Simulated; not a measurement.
Base system: Ir in the fcc (Cu type) structure (space group Fm-3m, No. 225; a = 3.872 Å; relaxed with 0.1 eV smearing). Axes: x, y, z lie along the cube axes.

The values are results of DFT with PBE, PAW potentials and a 420 eV plane-wave cutoff, no SOC, not measurements.

Before the change:

```
Property                        Result
-----------------------------  -------
Shortest interatomic distance  2.738 Å
```

The change: tensor shear ε_xz = +0.53 % (engineering shear γ = 0.0106); the atoms relax in the strained cell.

Question: What happens to the stress, energy relative to the base and shortest interatomic distance?

Answer: The stress (xx, yy, zz, yz, xz, xy; compression positive) amounts to (0.1, 0.0, 0.1, 0.0, -2.7, 0.0) GPa; the energy grows by 1.3 meV/atom; the shortest interatomic distance decreases by 0.015 Å, from 2.738 Å to 2.723 Å.

Stability against distortions was not tested. The final runs are not spin-polarised.
